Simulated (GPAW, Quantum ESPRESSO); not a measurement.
**Code comparison for RuF₆ (Im-3m, 7 atoms in the cell)**

Self-consistent single point.

```
CELL_PARAMETERS angstrom
     -3.19846     3.19846     3.19846
      3.19846    -3.19846     3.19846
      3.19846     3.19846    -3.19846
ATOMIC_POSITIONS crystal
  Ru 0.00000 0.00000 0.00000
  F  0.00000 0.29155 0.29155
  F  0.00000 0.70845 0.70845
  F  0.29155 0.00000 0.29155
  F  0.70845 0.00000 0.70845
  F  0.29155 0.29155 0.00000
  F  0.70845 0.70845 0.00000
```
Moments meant for the start (each program seeds them in its own way; μB, in the order of the atoms Ru F F F F F F): 2.0 0.0 0.0 0.0 0.0 0.0 0.0.

Shared settings, as Quantum ESPRESSO writes them: occupations = smearing; smearing = fermi-dirac; degauss = 0.0036749 Ry; nspin = 2; K_POINTS = automatic 5 5 5 0 0 0. Potentials and cutoffs stand in the table.

```tsv
code	model	largest force (eV/Å)	size of the net moment (μB/atom)	cutoff
Quantum ESPRESSO	PBEsol+U, PseudoDojo standard norm-conserving (PBESOL) pseudopotentials	0.858	0.29	85 Ry
GPAW	PBEsol+U, GPAW PAW datasets PBEsol (made by gpaw-setup)	0.827	0.29	900 eV
```

Hubbard term: ortho-atomic; U Ru-4d 6 eV.

On Quantum ESPRESSO's run: with one magnetic atom in the cell only a parallel order is possible. With U or open f shells several self-consistent states can exist.

The spread over the programs that give each value: largest force within 0.031 eV/Å; size of the net moment within 0.00 μB/atom.

The same U acts on different projectors in each program, which moves gaps, moments and pressures.

The starting cell comes from a database of computed structures (which also holds hypothetical and non-ambient phases and stackings), without a prior relaxation at this level. Its lattice was rescaled by a random factor within 2.5 % of one.

Left out of this page: unnamed code (unsound by tests on forces, stress, charge or solver warnings); SIESTA (failed or unconverged).
